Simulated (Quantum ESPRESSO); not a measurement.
Output of a Quantum ESPRESSO run (abridged):

```
     G-vector sticks info
     --------------------
     sticks:   dense  smooth     PW     G-vecs:    dense   smooth      PW
     Sum        2091    1055    325                60211    21353    3529

     bravais-lattice index     =            5
     lattice parameter (alat)  =      10.1207  a.u.
     unit-cell volume          =     623.4183 (a.u.)^3
     number of atoms/cell      =            6
     number of atomic types    =            2
     number of electrons       =        90.00
     number of Kohn-Sham states=           54
     kinetic-energy cutoff     =      40.0000  Ry
     charge density cutoff     =     320.0000  Ry
     scf convergence threshold =      1.0E-09
     mixing beta               =       0.7000
     number of iterations used =            8  plain     mixing
     Exchange-correlation=  SLA  PZ   NOGX NOGC
                           (   1   1   0   0   0   0   0)

     crystal axes: (cart. coord. in units of alat)
               a(1) = (   0.450932  -0.260346   0.853745 )
               a(2) = (   0.000000   0.520692   0.853745 )
               a(3) = (  -0.450932  -0.260346   0.853745 )

     reciprocal axes: (cart. coord. in units 2 pi/alat)
               b(1) = (  1.108814 -0.640174  0.390437 )
               b(2) = (  0.000000  1.280348  0.390437 )
               b(3) = ( -1.108814 -0.640174  0.390437 )

     ./mg_lda_v1.4.uspp.F.UPF
     Pseudo is Ultrasoft, Zval = 10.0
     Using radial grid of  821 points,  7 beta functions with:
     Q(r) pseudized with  8 coefficients,  rinner =    1.200   1.200   1.200
                                                       1.200   1.200

     ./pd_lda_v1.4.uspp.F.UPF
     Pseudo is Ultrasoft + core correction, Zval = 16.0
     Using radial grid of  887 points,  6 beta functions with:
     Q(r) pseudized with  8 coefficients,  rinner =    1.130   1.130   1.130
                                                       1.130   1.130

   [... lines left out ...]

   Crystallographic axes

     site n.     atom                  positions (cryst. coord.)
         1        Mg     tau(   1) = (  0.0000000  0.0000000  0.0000000  )
         2        Pd     tau(   2) = (  0.5000000  0.8316550  0.1683450  )
         3        Pd     tau(   3) = (  0.1683450  0.5000000  0.8316550  )
         4        Pd     tau(   4) = (  0.8316550  0.1683450  0.5000000  )
         5        Pd     tau(   5) = (  0.3317330  0.3317330  0.3317330  )
         6        Pd     tau(   6) = (  0.6682670  0.6682670  0.6682670  )

     number of k points=    13  Gaussian smearing, width (Ry)=  0.0073
                       cart. coord. in units 2pi/alat
        k(    1) = (   0.0000000   0.0000000   0.0000000), wk =   0.0312500
        k(    2) = (  -0.2772034  -0.1600435   0.0976092), wk =   0.1875000
        k(    3) = (   0.5544069   0.3200869  -0.1952184), wk =   0.0937500
   [... 10 lines left out ...]

     Dense  grid:    60211 G-vectors     FFT dimensions: (  60,  60,  60)

     Smooth grid:    21353 G-vectors     FFT dimensions: (  45,  45,  45)

     Initial potential from superposition of free atoms

     starting charge      87.1998, renormalised to      90.0000

     negative rho (up, down):  3.762E-01 0.000E+00
     Self-consistent Calculation

     iteration #  1     ecut=    40.00 Ry     beta= 0.70
     Davidson diagonalization with overlap

---- Real-time Memory Report at c_bands before calling an iterative solver
           256 MiB given to the printing process from OS
            77 MiB allocation reported by mallinfo(arena+hblkhd)
------------------
     ethr =  1.00E-02,  avg # of iterations =  2.8

     negative rho (up, down):  3.716E-01 0.000E+00

     total energy              =   -1114.95864447 Ry
     estimated scf accuracy    <       8.25604673 Ry

     iteration #  2     ecut=    40.00 Ry     beta= 0.70
     Davidson diagonalization with overlap

---- Real-time Memory Report at c_bands before calling an iterative solver
           298 MiB given to the printing process from OS
            98 MiB allocation reported by mallinfo(arena+hblkhd)
------------------
     ethr =  9.17E-03,  avg # of iterations =  2.0

     negative rho (up, down):  3.785E-01 0.000E+00

     total energy              =   -1117.32073761 Ry
   [... lines left out ...]
     estimated scf accuracy    <       0.29357505 Ry

   [... 6 blocks of this kind left out ...]

     iteration # 10     ecut=    40.00 Ry     beta= 0.70
     Davidson diagonalization with overlap

---- Real-time Memory Report at c_bands before calling an iterative solver
           307 MiB given to the printing process from OS
           103 MiB allocation reported by mallinfo(arena+hblkhd)
------------------
     ethr =  5.59E-10,  avg # of iterations =  1.7

     negative rho (up, down):  3.796E-01 0.000E+00

     total energy              =   -1119.18010982 Ry
     estimated scf accuracy    <          4.0E-09 Ry

     iteration # 11     ecut=    40.00 Ry     beta= 0.70
     Davidson diagonalization with overlap

---- Real-time Memory Report at c_bands before calling an iterative solver
           308 MiB given to the printing process from OS
           103 MiB allocation reported by mallinfo(arena+hblkhd)
------------------
     ethr =  4.48E-12,  avg # of iterations =  2.8

     negative rho (up, down):  3.796E-01 0.000E+00
     End of self-consistent calculation

          k = 0.0000 0.0000 0.0000 (  2651 PWs)   bands (ev):

   -58.2300 -34.0027 -33.9749 -33.9749 -33.9726 -33.9113 -33.8282 -33.8282
   -33.7813 -33.7813 -33.6517 -33.6517 -33.5873 -33.5496 -33.5391 -33.5391
   -25.6730 -25.6710 -25.6710   8.6650  10.9376  11.9064  11.9752  11.9752
    12.2555  12.2555  12.3570  12.8681  12.8681  12.9374  13.0485  13.2115
    13.2115  13.4386  13.4386  13.8520  13.9240  13.9240  14.3241  14.3241
    14.9673  14.9673  15.5249  15.5249  15.6293  16.3378  20.4894  20.4894
    21.2400  21.8652  21.8932  21.9899  21.9899  23.5556

     occupation numbers
     1.0000   1.0000   1.0000   1.0000   1.0000   1.0000   1.0000   1.0000
     1.0000   1.0000   1.0000   1.0000   1.0000   1.0000   1.0000   1.0000
     1.0000   1.0000   1.0000   1.0000   1.0000   1.0000   1.0000   1.0000
     1.0000   1.0000   1.0000   1.0000   1.0000   1.0000   1.0000   1.0000
     1.0000   1.0000   1.0000   1.0000   1.0000   1.0000   1.0000   1.0000
     1.0000   1.0000   0.9995   0.9995   0.9669   0.0000   0.0000   0.0000
     0.0000   0.0000   0.0000   0.0000   0.0000   0.0000

          k =-0.2772-0.1600 0.0976 (  2665 PWs)   bands (ev):

   -58.2300 -34.0464 -34.0090 -33.9077 -33.8936 -33.8928 -33.8407 -33.8321
   -33.8218 -33.7956 -33.6527 -33.6423 -33.5879 -33.5621 -33.5532 -33.5369
   -25.6732 -25.6713 -25.6709   9.3368  11.2525  11.4239  11.6169  11.7680
    11.9559  12.2431  12.2545  12.6038  12.8611  13.0106  13.1510  13.3207
    13.4193  13.6980  13.7268  13.8415  13.9081  14.1487  14.2949  14.3752
    14.6464  15.1509  15.2724  15.5159  15.6104  17.4875  17.8932  18.8250
    19.6625  20.6666  22.1448  22.8002  22.8410  23.9596

     occupation numbers
     1.0000   1.0000   1.0000   1.0000   1.0000   1.0000   1.0000   1.0000
     1.0000   1.0000   1.0000   1.0000   1.0000   1.0000   1.0000   1.0000
     1.0000   1.0000   1.0000   1.0000   1.0000   1.0000   1.0000   1.0000
     1.0000   1.0000   1.0000   1.0000   1.0000   1.0000   1.0000   1.0000
     1.0000   1.0000   1.0000   1.0000   1.0000   1.0000   1.0000   1.0000
   [... lines left out ...]
     the Fermi energy is    15.7591 ev
!    total energy              =   -1119.18010982 Ry
   [... lines left out ...]
     internal energy E=F+TS    =   -1119.17724253 Ry

     The total energy is F=E-TS. E is the sum of the following terms:
     one-electron contribution =    -343.79591017 Ry
     hartree contribution      =     234.49745134 Ry
     xc contribution           =    -172.14495674 Ry
     ewald contribution        =    -837.73382697 Ry

     convergence has been achieved in  11 iterations

     negative rho (up, down):  3.796E-01 0.000E+00

     Forces acting on atoms (cartesian axes, Ry/au):

     atom    1 type  1   force =     0.00000000    0.00000000    0.00000000
     atom    2 type  2   force =    -0.00148373   -0.00256990   -0.00000000
     atom    3 type  2   force =     0.00296747    0.00000000    0.00000000
     atom    4 type  2   force =    -0.00148373    0.00256990    0.00000000
     atom    5 type  2   force =     0.00000000    0.00000000    0.00253046
     atom    6 type  2   force =     0.00000000    0.00000000   -0.00253046

     Total force =     0.006263     Total SCF correction =     0.000036

     negative rho (up, down):  3.796E-01 0.000E+00
          total   stress  (Ry/bohr**3)                   (kbar)     P=     -104.24
  -0.00074364   0.00000000   0.00000000         -109.39        0.00        0.00
   0.00000000  -0.00074364  -0.00000000            0.00     -109.39       -0.00
   0.00000000  -0.00000000  -0.00063864            0.00       -0.00      -93.95

   JOB DONE.
```

Q: What input produced this log?

A: Other spellings and defaults could give the same log, and not every line can be read from it. The input that was run (DFT, LDA (PZ), plane waves, GBRV 1.5 ultrasoft (LDA) pseudopotentials):

```fortran
&control
 calculation = 'scf',
 prefix = 'MgPd5',
 outdir = './work',
 pseudo_dir = './',
 verbosity = 'high',
 tprnfor = .true.,
 tstress = .true.,
/
&system
 ibrav = 5,
 celldm(1) = 10.1207499477,
 celldm(4) = 0.593319984047,
 nat = 6,
 ntyp = 2,
 ecutwfc = 40,
 ecutrho = 320,
 occupations = 'smearing',
 smearing = 'gaussian',
 degauss = 0.0073499,
/
&electrons
 conv_thr = 1.0d-9,
 mixing_beta = 0.7,
/
ATOMIC_SPECIES
Mg    24.3050  mg_lda_v1.4.uspp.F.UPF
Pd   106.4200  pd_lda_v1.4.uspp.F.UPF
ATOMIC_POSITIONS angstrom
Mg    0.0000000000    0.0000000000    0.0000000000
Pd    0.8009617837    1.3873065043    6.8585625000
Pd   -1.6019235674    0.0000000000    6.8585625000
Pd    0.8009617837   -1.3873065043    6.8585625000
Pd    0.0000000000    0.0000000000    4.5504230276
Pd    0.0000000000    0.0000000000    9.1667019724
K_POINTS automatic
4 4 4  0 0 0
```

The starting cell comes from a database of computed structures (which also holds hypothetical and non-ambient phases and stackings), without a prior relaxation at this level. Its lattice was rescaled by up to half a per cent. Spin polarisation is off. With a pressure of about -10 GPa the cell is away from its equilibrium volume at this level.
